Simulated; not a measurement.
The reference is PbI₂ in the CdI2 type structure (space group P-3m1, No. 164; a = 4.439 Å, c = 6.741 Å; layered).

It is then changed as follows: the cell is scaled by 0.9433 in all directions, atoms relaxed at fixed cell.

Levels (PAW): PBEsol-D3(BJ) (420 eV, no SOC); r2SCAN (500 eV, scalar-relativistic without spin-orbit coupling).

The geometry is relaxed with PBEsol-D3(BJ).

| Quantity | Result |
|---|---|
| PBEsol-D3(BJ) gap character | direct at A |
| PBEsol-D3(BJ) lowest conduction level above the VBM at special points | A 1.51 eV; L 1.53 eV; M 1.71 eV; H 1.78 eV |
| PBEsol-D3(BJ) smallest direct gap | 1.51 eV |

With r2SCAN at the same geometry, the gap character changes from direct at A to indirect, A → L; the lowest conduction level above the VBM at special points changes from A 1.51 eV; L 1.53 eV; M 1.71 eV; H 1.78 eV to A 2.02 eV; L 1.87 eV; M 2.13 eV; H 2.15 eV; the smallest direct gap goes up by 0.503 eV to 2.02 eV.

Single points use the geometry relaxed with PBEsol-D3(BJ). Spin-orbit coupling, missing from the scalar runs, can matter with I and Pb. The cells carry an imposed strain or load. No phonon test of stability was made.
